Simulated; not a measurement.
The parent structure is CaZrF₆ (space group Fm-3m, No. 225; a = 8.5108 Å; a cell from a computed database, its experimental status unchecked).

Modification: a hydrostatic pressure of 7.5 GPa.

Levels (PAW): PBEsol (420 eV, scalar-relativistic without spin-orbit coupling); HSE06 (420 eV, scalar-relativistic without spin-orbit coupling).

The geometry is relaxed with PBEsol.

| Property | Value |
|---|---|
| PBEsol band gap | 7.31 eV |

With HSE06 at the same geometry, the band gap increases by 2.337 eV (7.31 eV → 9.64 eV).

Single points use the geometry relaxed with PBEsol. Load acts through the strain it causes; cell and atoms are relaxed under it. Whether these cells are dynamically stable was not tested. No other phases were tried under pressure.
